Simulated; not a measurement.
System: cubic perovskite RbCdF3. Method: HSE06 (PAW).

The input as run:

Input:
```yaml
crystal:
  lattice:
    - [4.4813156638, 0.0, 0.0]
    - [0.0, 4.4813156638, 0.0]
    - [0.0, 0.0, 4.4813156638]
  atoms:
    - { symbol: Rb, position: [0.0, 0.0, 0.0] }
    - { symbol: Cd, position: [0.5, 0.5, 0.5] }
    - { symbol: F, position: [0.5, 0.0, 0.5] }
    - { symbol: F, position: [0.0, 0.5, 0.5] }
    - { symbol: F, position: [0.5, 0.5, 0.0] }
basis:
  ecutwfc: 460
  ecutrho_ratio: 4
  xc_grid: 2
kpoints:
  mp_grid: { grid: [6, 6, 6] }
hamiltonian:
  xc: hse06
  dispersion: none
  pseudopotentials: { kind: paw }
scf:
  occupations: { method: fermi_dirac, width: 0.01 }
  convergence: { dr2_threshold: 0.0000000005 }
output:
  forces: true
  stress: true
  eigenvalues: true
```

The run printed, among other lines:

```
WARN output.stress: scf.exx.energy_threshold = 1e-6 eV is looser than the 5e-8 eV advised for a stress under a hybrid functional (1e-8 eV for each atom of the …
Crystal: 5 atoms, lattice volume = 89.995 Å³
Basis set: ecut = 460 eV, 2007 PW (Γ), exchange–correlation on 64×64×64 points (8 copies of the dense FFT grid, shifted against one another)
Bands: 30, of which v1, the nominal top of the filled ones, is band 25 counted from 1 (24 counted from 0)
Symmetry: 48 space group operations
Space group: Pm-3m (ITA 221), of the structure as read, at distance tolerance 4.5e-5 Å
k-points: 20 of 216
SCF iter   1: F=—  HF=-13950.783580 eV  |F-HF|=—  |Δ(HF+E_count)|=         —  Δρ=1.50e-3  dr2=9.83e-4
SCF iter   2: F=-13950.783630 eV  HF=-13950.783576 eV  |F-HF|=5.36e-5  |Δ(HF+E_count)|=   4.25e-6  Δρ=4.87e-4  dr2=8.57e-5
Crystal: 5 atoms, lattice volume = 89.995 Å³
Initial density: handed on by an earlier stage of this run
  ...
Crystal: 5 atoms, lattice volume = 89.995 Å³
SCF iter   4: F=—  HF=-13956.480839 eV  |F-HF|=—  |Δ(HF+E_count)|=   9.58e-9  Δρ=1.58e-6  dr2=1.11e-9
SCF iter   5: F=-13956.480839 eV  HF=-13956.480839 eV  |F-HF|=5.46e-12  |Δ(HF+E_count)|=  3.33e-10  Δρ=1.36e-7  dr2=7.84e-11
SCF 3 converged in 5 iterations: F = -13956.480839 eV  dr2 = 7.84e-11
Free energy (F): -13956.480839 eV
Internal energy: -13956.480839 eV  (E = F + TS)
E sigma→0 (E₀):  -13956.480839 eV
Fermi energy:    5.019282 eV
--- Stress (GPa, compression-positive) ---
       -1.359435      -0.000000       0.000000
        0.000000      -1.359435       0.000000
        0.000000       0.000000      -1.359435
  P = ⅓ Tr σ = -1.3594 GPa (-13.594 kbar)
```

The cell is one volume of an energy–volume scan, off the minimum.

The PAW data were made under PBE.

Note: this is a single point with the structure held in the ideal cubic form, which can be a saddle point above a distorted one.
